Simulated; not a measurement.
Starting geometry of a relaxation of a model of amorphous Si$_{22}$O$_{22}$C$_{11}$N$_{11}$H$_{8}$, as a relaxation without the moments of this run left it. It is a model cell: composition and starting density were chosen by hand, and all elements were melted together.

```xyz
74
Lattice="9.9124 -0.0206 -0.0493 -0.0206 9.8844 -0.0419 -0.0493 -0.0419 9.7387" Properties=species:S:1:pos:R:3 pbc="T T T"
Si     7.1270     1.9870     3.9478
Si     2.5386     3.3570     3.7844
Si     8.9990     0.1070     9.2015
Si     4.1679     3.5281     0.7016
Si     9.2110     0.7491     2.5720
Si     2.0271     9.2035     8.7793
Si     1.6440     7.5332     4.6921
Si     4.3915     4.7203     2.7855
Si     4.2732     1.4815     8.5701
Si     2.2938     8.4273     2.1122
Si     7.0495     2.1685     7.1771
Si     6.1164     6.5566     8.1503
Si     4.5334     1.9027     5.5051
Si     6.9981     8.3901     0.7908
Si     9.5217     6.8165     2.0720
Si     5.3309     1.1801     1.0289
Si     7.9019     9.1408     3.9763
Si     9.4097     4.1818     3.9723
Si     6.3209     6.7330     4.5979
Si     9.1621     4.7526     6.9423
Si     4.8120     9.2125     3.9864
Si     0.4659     7.7398     7.3621
O      4.2172     1.5038     2.2854
O      7.9718     3.5018     4.2968
O      4.1639     5.1314     1.1158
O      2.9843     0.4769     8.1984
O      8.0904     7.6639     1.8000
O      5.1331     7.8395     4.8369
O      3.1380     2.7470     5.2280
O      5.7270     2.8208     0.7521
O      3.0013     4.9751     3.6739
O      9.6497     0.4150     0.9894
O      7.7009     8.9733     9.2083
O      3.5005     2.9178     9.0404
O      0.1272     3.5846     7.7769
O      3.6857     8.6961     2.8537
O      9.2852     5.3749     2.8386
O      9.7338     4.9580     5.4270
O      2.4686     8.9737     0.5971
O      4.1525     0.3551     5.1055
O      5.6411     2.5962     4.5022
O      7.7564     7.5177     4.3631
O      0.3477     7.9040     5.7623
O      8.0291     1.9149     2.4931
C      9.6266     2.2689     7.6612
C      8.5071     1.7618     8.4734
C      9.4952     5.9685     9.1829
C      3.3036     7.0300     7.7037
C      0.9358     7.7802     2.9764
C      7.3556     4.1239     7.3435
C      0.7247     1.6024     3.5950
C      5.9821     5.5240     3.2217
C      3.6768     2.8542     2.3590
C      6.3622    -0.0031     3.2371
C      7.6227     1.1932     5.5910
N      0.1365     6.5934     0.4820
N      6.4624     4.8220     7.9286
N      6.2712     9.7535     1.6615
N      5.2370     1.8434     7.1514
N      9.6047     6.2223     7.8385
N      0.8245     3.1043     3.6747
N      2.2228     7.6956     7.8512
N      6.0051     7.1787     0.0559
N      7.9950    -0.0364     5.6901
N      0.3515     9.1709     8.3584
N      4.3535     6.4945     7.7023
H      5.3038     6.6664     0.6033
H      6.3898     5.8988     2.2768
H      0.6887     1.1580     4.6051
H      6.4493     5.9589     5.8415
H      8.3303     2.4254     9.3347
H      1.6694     1.2225     3.1589
H      6.6564     4.7013     3.5098
H      0.2810     1.6530     7.0316
```

These are PBE, scalar-relativistic without spin-orbit coupling (plane waves to 420 eV, PAW) values and carry that method's errors. Sampling: the zone centre alone; Fermi-Dirac width 0.01 eV; collinear spin, started from moments on atoms (at the end a net moment of 1.0 μB, with unpaired spins of both signs, a broken-symmetry state; no other order was tried). The cell may change its shape at fixed volume.

Neighbours within Si-Si 2.60 Å, Si-O 1.94 Å, Si-C 2.19 Å, Si-N 2.04 Å, Si-H 1.70 Å, O-O 1.58 Å, O-C 1.70 Å, O-N 1.64 Å, O-H 1.16 Å, C-C 1.78 Å, C-N 1.74 Å, C-H 1.32 Å, N-N 1.70 Å, N-H 1.26 Å, H-H 0.90 Å count as bonded. Two cations that share two anions don't count as bonded, nor two that share one unless they lie closer than Si-Si 2.38 Å, Si-C 2.00 Å, C-C 1.63 Å.

Q: What does the relaxation do?

A: Next to nothing: the starting geometry already meets the force threshold. The energy changes by 0 meV/atom in 2 steps, and the largest force component stays at 0.028 eV/Å. The run converged. Stress components of up to 0.7 GPa stay. Mean coordination at one set of cut-offs (metal atoms count anions alone where O, N, F or Cl are present): Si 3.82 to 3.82, O 2.00 to 2.00, C 3.18 to 3.18, N 2.64 to 2.64, H 1.00 to 1.00.
